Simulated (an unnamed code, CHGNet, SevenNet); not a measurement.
## LaAlO3 (model structure, started from the R-3c-perovskite type, R-3c, No. 167, 10 atoms in the primitive rhombohedral cell; a and c are those of the hexagonal cell, which is three times as large): properties by level of theory

| level (code) | equilibrium lattice constant a (Å) | c axis length (Å) |
|---|---|---|
| CHGNet 0.3.0 | 5.409 | 13.193 |
| SevenNet-0 | 5.412 | 13.182 |
| LDA (unnamed code) | 5.301 | 12.934 |
| PBE-D3(BJ) (unnamed code) | 5.372 | 13.099 |
| r²SCAN (unnamed code) | 5.367 | 13.107 |

The unnamed code's density-functional and Hartree–Fock values are scalar-relativistic unless marked +SOC, with PAW data made under PBE.

The computed numbers hold no vibrational or temperature effects.

A model structure was made by putting elements into a prototype or built by hand; here it ended with the formula and space group of a phase in our tables.

The unnamed code is a program for electronic structure.
